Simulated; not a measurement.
Defect migration in ZrC (Fm-3m): Zr vacancy, neutral cell. Method: PBE, PAW (plane waves to 420 eV).

Settings: 64 host sites, the relaxed PBE lattice, a 2×2×2 k-point mesh shifted by half a step, smearing 0.10 eV, spin-restricted, no image-charge correction. No zero-point or tunnelling terms. Forms of the defect that were not tried may lie lower. The start lies 0.58 eV above the lowest site run (PBE).

Barriers: single points on a 3×3×3 k-point mesh shifted by half a step at the bands' geometries.

The step: a nearby Zr atom hops onto the vacant site; the atom moves 3.28 Å along (0.00, -0.49, -0.49) of the unit cell; the moving atom starts with neighbours 4 C at 2.34, 2 C at 2.37 Å and ends with 4 C at 2.34, 2 C at 2.37 Å.

**Question.** Give the migration barrier of this step at the level PBE, PAW.

**Answer.** 5.31 eV, the same both ways. At the saddle the moving atom has neighbours 2 C at 2.05, 2 C at 2.61 Å. The saddle point's order was not checked, and it lies on a symmetry element of the cell, where a band can be held.
